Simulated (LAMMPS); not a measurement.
Surface tension of liquid CoAl over temperature.

Computed with classical MD, pair style eam/alloy, file CoAl.eam.alloy; code LAMMPS.

```tsv
T (K)	surface tension	excess energy
1900	0.90 ± 0.02 N/m	1.1 J/m²
2180	0.82 ± 0.03 N/m	1.2 J/m²
2560	0.76 ± 0.02 N/m	1.1 J/m²
```

Errors shown are sampling errors alone.
